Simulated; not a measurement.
Start from HgTe in the zinc blende structure (space group F-43m, No. 216).

```yaml
crystal:
  lattice:
    - [0.00000, 3.28639, 3.28639]
    - [3.28639, 0.00000, 3.28639]
    - [3.28639, 3.28639, 0.00000]
  atoms:
    - { symbol: Hg, position: [0.00000, 0.00000, 0.00000] }
    - { symbol: Te, position: [0.25000, 0.25000, 0.25000] }
```

Computed with an electronic-structure code, r2SCAN, PAW, cutoff 500 eV, no SOC.

Before the change:

- Pressure = 0.0 GPa
- Band gap = zero

Now apply this change: the cell is scaled by 1.0100 in all directions; the atoms relax in the strained cell.

### Question
What does the calculation give for the energy relative to the base, pressure and band gap after the change?

### Answer
The energy goes up by 3.8 meV/atom; the pressure goes from zero to -1.1 GPa; the band gap is still zero.

Spin-orbit coupling, missing from the scalar runs, can matter with Hg and Te. Whether these cells are dynamically stable was not tested. All final runs are without spin polarisation. The zero gap is a property of the material: zinc blende HgTe is a semimetal with inverted bands, whose highest filled and lowest empty levels are degenerate at Γ by symmetry, and equal scaling in all directions keeps that symmetry.
